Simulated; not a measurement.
A computed series for CdTe: response to strain

Start from CdTe in the zinc blende structure (space group F-43m, No. 216; a = 6.619 Å). Axes: x, y, z lie along the cube axes.

Strains are applied to the cell and any free atomic positions relax; under biaxial strain the out-of-plane vector relaxes too.

Calculations: PBE/PAW, scalar-relativistic without spin-orbit coupling, earlier PAW set.

Base values:

The band gap comes out as 0.58 eV.

Question: The aim is a band gap between 0.46 eV and 0.53 eV. Which of these changes reaches it?
A) biaxial strain +1.11 %, plane normal [110], relaxed out of plane
B) biaxial strain −0.64 %, plane normal [110], relaxed out of plane
C) biaxial strain +2.30 %, plane normal [110], relaxed out of plane

Answer: A, biaxial strain +1.11 %, plane normal [110], relaxed out of plane. It gives 0.49 eV; biaxial strain +2.30 %, plane normal [110], relaxed out of plane gives 0.38 eV; biaxial strain −0.64 %, plane normal [110], relaxed out of plane gives 0.58 eV. Changes not listed may reach it too

A biaxial case was relaxed in a doubled cell and then solved in the primitive one. With Te present, leaving out spin-orbit coupling can change the band edges. No phonon test of stability was made.
